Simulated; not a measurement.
Start from GaSb in the zinc blende structure (space group F-43m, No. 216; a = 6.0488 Å). Axes: x, y, z lie along the cube axes.

Structures relaxed with DFT with LDA, PAW potentials and a 420 eV plane-wave cutoff, no spin-orbit coupling.

Base:

Simulated powder pattern, Co Kα, λ = 1.79026 Å (kinematic, ideal powder, no thermal factors, no anomalous dispersion; the 10 strongest lines at most, above 2 %, up to 2θ = 90°):

| 2θ (°) | I/Imax (%) | hkl |
|---|---|---|
| 29.70 | 100 | (111) |
| 34.43 | 5.7 | (200) |
| 49.49 | 70 | (220) |
| 58.79 | 45 | (311) |
| 72.59 | 11 | (400) |
| 80.34 | 19 | (331) |
| 82.88 | 2.1 | (420) |

Perturbation: biaxial strain +2.50 %, plane normal [111], relaxed out of plane (Cartesian); in-plane vectors clamped, the third vector and the atoms free.

After the change:

Simulated powder pattern, Co Kα, λ = 1.79026 Å (kinematic, ideal powder, no thermal factors, no anomalous dispersion; the 10 strongest lines at most, above 2 %, up to 2θ = 90°):

```csv
2θ (°),d (Å),I/Imax (%),hkl
29.09,3.564,100,(1 -1 1)
30.08,3.449,33,(111)
34.01,3.061,7.7,(200)
48.20,2.192,49,(2 -2 0)
49.51,2.138,45,(202)
57.29,1.867,15,(1 -3 1)
57.87,1.850,32,(3 -1 1)
59.03,1.817,13,(311)
71.59,1.530,15,(400)
78.06,1.421,13,(3 -3 1)
```

The indices refer to the base's conventional cell; one index is shown for lines that coincide. The space group is now R3m (No. 160).

No phonon test of stability was made. All final runs are without spin polarisation.
